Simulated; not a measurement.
Seebeck coefficient (μV/K, mean over directions) of n-type monolayer SnO in a hypothetical GeS-type structure (Pmn2₁, not the layer of litharge-type SnO) against carrier density, the program with HSE06, rigid bands. Computed gap 3.44 eV; densities at which minority carriers matter at this gap, or further valleys turn the trend, are left out. Conductivity mass 0.66 mₑ (harmonic mean over directions), N_c = 4.0e13 cm⁻² at 300 K.

```json
[
 {"electron density": "1.8e9 cm⁻²", "300 K": "-1030", "500 K": "-1073"},
 {"electron density": "1.8e10 cm⁻²", "300 K": "-832", "500 K": "-875"},
 {"electron density": "1.8e11 cm⁻²", "300 K": "-633", "500 K": "-676"},
 {"electron density": "5.5e11 cm⁻²", "300 K": "[?]", "500 K": "-582"},
 {"electron density": "1.8e12 cm⁻²", "300 K": "-435", "500 K": "-478"},
 {"electron density": "5.5e12 cm⁻²", "300 K": "-340", "500 K": "-383"},
 {"electron density": "1.8e13 cm⁻²", "300 K": "-235", "500 K": "-279"},
 {"electron density": "5.5e13 cm⁻²", "300 K": "-139", "500 K": "-185"},
 {"electron density": "1.8e14 cm⁻²", "300 K": "[?]", "500 K": "[?]"}
]
```

Problem. Fill in the missing entries.

Solution. 
- 5.5e11 cm⁻², 300 K: -539
- 1.8e14 cm⁻², 300 K: -58
- 1.8e14 cm⁻², 500 K: -99

Rigid bands with a gap fixed in temperature, one relaxation time for all states, no polarons or phonon drag, and whether or not such doping can be reached. Spin-orbit coupling is left out. Geometry: cell and atoms relaxed with PBE.
